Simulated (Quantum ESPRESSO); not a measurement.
A self-consistent single point of NaYS₂ (R-3m, 4 atoms in the cell) with Quantum ESPRESSO.

Computed with LDA (PZ), GBRV 1.5 ultrasoft (LDA) pseudopotentials (plane waves; Quantum ESPRESSO 7.5).

The change in words: lattice scaled by 0.98. Reference geometry:
```
NaYS2
1.0
    1.98776     1.14763     6.60086
   -1.98776     1.14763     6.60086
    0.00000    -2.29527     6.60086
Na Y S
1 1 2
Cartesian
  0.00000   0.00000   0.00000
  0.00000   0.00000   9.90129
  0.00000   0.00000   4.81044
  0.00000   0.00000  14.99214
```

Reference input (self-consistent single point, DFT, LDA (PZ), plane waves, GBRV 1.5 ultrasoft (LDA) pseudopotentials): ecutwfc = 40 Ry; ecutrho = 320 Ry; occupations = fixed; potentials = {Na: na_lda_v1.5.uspp.F.UPF, Y: y_lda_v1.4.uspp.F.UPF, S: s_lda_v1.4.uspp.F.UPF}; K_POINTS = automatic 7 7 7 0 0 0; nbnd = 22; conv_thr = 1e-10 Ry. This run's input differs from it in these lines:

```diff
@@ -33,5 +33,5 @@
 CELL_PARAMETERS {angstrom}
-   1.9877601982     1.1476338855     6.6008600000
-  -1.9877601982     1.1476338855     6.6008600000
-   0.0000000000    -2.2952677711     6.6008600000
+   1.9480051058     1.1246812722     6.4688430000
+  -1.9480051058     1.1246812722     6.4688430000
+   0.0000000000    -2.2493625445     6.4688430000
```

Output (repeated stretches shortened):

```
     Self-consistent Calculation

     iteration #  1     ecut=    40.00 Ry     beta= 0.70

---- Real-time Memory Report at c_bands before calling an iterative solver
           235 MiB given to the printing process from OS
            98 MiB allocation reported by mallinfo(arena+hblkhd)
------------------

     Threshold (ethr) on eigenvalues was too large:
     Diagonalizing with lowered threshold

---- Real-time Memory Report at c_bands before calling an iterative solver
           282 MiB given to the printing process from OS
           107 MiB allocation reported by mallinfo(arena+hblkhd)
------------------

   [... lines left out ...]

---- Real-time Memory Report at c_bands before calling an iterative solver
           295 MiB given to the printing process from OS
           125 MiB allocation reported by mallinfo(arena+hblkhd)
------------------

     total energy              =    -236.69425247 Ry
     estimated scf accuracy    <          7.7E-10 Ry

     iteration # 11     ecut=    40.00 Ry     beta= 0.70

---- Real-time Memory Report at c_bands before calling an iterative solver
           295 MiB given to the printing process from OS
           125 MiB allocation reported by mallinfo(arena+hblkhd)
------------------
     End of self-consistent calculation

     highest occupied, lowest unoccupied level (ev):     6.0521    8.1367

!    total energy              =    -236.69425247 Ry
     estimated scf accuracy    <          1.5E-11 Ry

     convergence has been achieved in  11 iterations

     Forces acting on atoms (cartesian axes, Ry/au):

     atom    1 type  1   force =     0.00000000    0.00000000    0.00000000
     atom    2 type  2   force =    -0.00000000    0.00000000   -0.00000000
     atom    3 type  3   force =     0.00000000    0.00000000    0.00480780
     atom    4 type  3   force =     0.00000000    0.00000000   -0.00480780

     Total force =     0.006799     Total SCF correction =     0.000008

          total   stress  (Ry/bohr**3)                   (kbar)     P=        3.22
   0.00002110   0.00000000   0.00000000            3.10        0.00        0.00
   0.00000000   0.00002110   0.00000000            0.00        3.10        0.00
  -0.00000000   0.00000000   0.00002345           -0.00        0.00        3.45

   JOB DONE.
```

The run converged in 11 iterations. Against the reference run the free energy drops by 13.9 meV/atom, the pressure goes from -3.56 to 0.32 GPa, the largest force goes from 0.248 to 0.124 eV/Å and the gap on the mesh goes from 2.167 to 2.085 eV.

The starting cell comes from a database of computed structures (which also holds hypothetical and non-ambient phases and stackings), without a prior relaxation at this level. For this run, on top of that: lattice scaled by 0.98.

Cost on one core of a shared machine: roughly 3 min.
